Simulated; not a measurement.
# Antifluorite K2Se

Calculation: r²SCAN (PAW).

Numerical settings: plane-wave cutoff 560 eV, 8×8×8 k mesh, Fermi–Dirac smearing 0.01 eV, scalar-relativistic PAW data made under PBE.

Cell (measured lattice):

```xyz
3
Lattice="0.0000 3.8380 3.8380 3.8380 0.0000 3.8380 3.8380 3.8380 0.0000" Properties=species:S:1:pos:R:3 pbc="T T T"
K      1.9190     1.9190     1.9190
K      5.7570     5.7570     5.7570
Se     0.0000     0.0000     0.0000
```

```yaml
band_gap: 2.55 eV (indirect)
smallest_direct_gap_on_the_k_points_sampled: 2.68 eV
```

Note: cell and atoms aren't relaxed at this level.

Spin–orbit coupling is not included.

The result took very roughly 27 core-seconds.
